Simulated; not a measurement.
Take Nb₃Sn in the A15 (Cr3Si type) structure (space group Pm-3n, No. 223; a = 5.2586 Å) as the base. Axes: x, y, z lie along the cube axes.

All numbers come from PBEsol (PAW, no spin-orbit coupling).

Before the change:

```
Quantity    Value
--------  -------
Pressure  0.0 GPa
```

Modification: uniaxial strain ε_yy = −0.80 %, all other strain components held at zero; the atoms relax in the strained cell.

Question: What does the calculation give for the energy relative to the base after the change?

Answer: The energy goes up by 0.7 meV/atom.

Question: Estimate the effect on the largest internal atomic displacement.

Answer: The largest internal atomic displacement comes out as 0.018 Å.

Question: Predict the new pressure.

Answer: The pressure (mean of the normal stresses, compression positive) goes from zero to 1.5 GPa.

Without a gap, meshes like the base's 9×9×9 leave anisotropic stresses uncertain by several tenths of a GPa, and small strain energies with them. No phonon test of stability was made. The final runs are not spin-polarised.
